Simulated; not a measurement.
Start of a relaxation of CaF2-ML on WTe2 (WTe2 trigonal-prismatic (1H), a metastable form; facing atoms over hollows or bridges; CaF2-ML a predicted or substrate-bound sheet, here free; layers strained to one cell):

```
CELL_PARAMETERS angstrom
      3.51016     0.00000     0.00000
     -1.75508     3.03989     0.00000
      0.00000     0.00000    26.62000
ATOMIC_POSITIONS crystal
  Te 0.66667 0.33333 0.33809
  W  0.33333 0.66667 0.40609
  Te 0.66667 0.33333 0.47408
  F  0.00000 0.00000 0.59053
  Ca 0.33333 0.66667 0.62622
  F  0.66667 0.33333 0.66191
```

The numbers are results of PBE+D3(BJ) (plane waves to 420 eV, PAW), not measurements. Spin–orbit coupling is left out. Its k-point mesh 9×9×1, Fermi–Dirac width 0.01 eV. A dipole correction is on.

Held fixed: the whole cell; free forces relaxed under 0.012 eV/Å.

What does it relax into, and how much energy is released?

The energy falls by 0.019 eV, and the end has space group P3m1, which the start had and the run cannot lower; the largest move of an atom within the cell is 0.072 Å (F4).

```
CELL_PARAMETERS angstrom
      3.51016     0.00000     0.00000
     -1.75508     3.03989     0.00000
      0.00000     0.00000    26.62000
ATOMIC_POSITIONS crystal
  Te 0.66667 0.33333 0.33861
  W  0.33333 0.66667 0.40713
  Te 0.66667 0.33333 0.47548
  F  0.00000 0.00000 0.58785
  Ca 0.33333 0.66667 0.62508
  F  0.66667 0.33333 0.66277
```
